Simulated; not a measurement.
Consider a (001) superlattice of 6 layers of MgO and 6 of ScN (both in the rock salt type), in-plane lattice that of MgO strained by +3 %; the cell holds Mg6O6Sc6N6.

Method: PBE (plane waves to 420 eV, PAW). Scalar-relativistic, without spin–orbit coupling; PBE gaps are too small against experiment. Its k-point mesh 10×10×1, Fermi–Dirac width 0.01 eV.

Problem. Predict its period and gap.

Solution. 
| Property | Result |
|---|---|
| period | 26.34 Å |
| in-plane lattice vector | 3.098 Å |
| strain of bulk MgO held on this lattice, in plane and along the normal | +3.00 %, then -1.85 % |
| PBE gap of the superlattice over the mesh and listed points off it | 0.07 eV |
